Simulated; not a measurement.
**Defect calculation: O vacancy + 1 H in an ordered model of crystalline InGaZnO4 (ordered Ga and Zn layers)**

Computed with PBE, PAW (plane waves to 420 eV). A supercell of 189 sites (3×3×1 repeats of a cell of 21 atoms) was used; the energies come from a 2×2×1 Γ-centred sampling of its zone. Sites at the start: the O(2) site; 1 H on the vacancy's neighbours. Charged cells carry a point-charge image correction with potential alignment at far atoms. Dielectric constants: PBE linear response of the host. Host gap at this level: 1.11 eV. Finite-size and sampling errors can reach tenths of an eV here. Levels are measured in PBE's own, too narrow, gap. Spin–orbit coupling is left out, which matters for these heavy elements. Each state is the lowest found from its start.

The name describes the start; the neighbours show where the atoms ended.

Charges with a result: +1, 0, −1. Others weren't obtained, and one of them could lie lower, also by skipping a charge.

```
charge         moment (μB)  point group  largest move off a lattice site (Å)  neighbours of the last H atom of the defect at the end (Å)  image correction with alignment (eV)
------  ------------------  -----------  -----------------------------------  ----------------------------------------------------------  ------------------------------------
+1      not spin-polarised          C3v                                 0.10                          Zn 1.86, In 2.40, In 2.41, In 2.41                                  0.04
0*                quenched          C3v                                 0.10                          Zn 1.84, In 2.41, In 2.41, In 2.41                                     –
−1*     not spin-polarised          C3v                                 0.09                          Zn 1.80, In 2.40, In 2.41, In 2.41                                     –
```

* At this level the carrier isn't localised at the defect: at charge 0 electrons occupy the conduction band; at charge −1 electrons occupy the conduction band. Such a state is shallow or no state of the defect, and this cell gives it no level.

Point groups are those of the whole cell at tolerances of 0.03 and 0.1 Å ("near" where only the looser one holds); none is given for unsettled states.

Starting moments that weren't kept: charge 0 began with 1 μB and ended with 0.0.

Not the lowest form: the same atoms on another site or from another start ended lower, by 0.33 eV at charge +1.

Flagged in the runs: a doubtful potential alignment, a host whose relaxation on this sampling wasn't shown to rest.
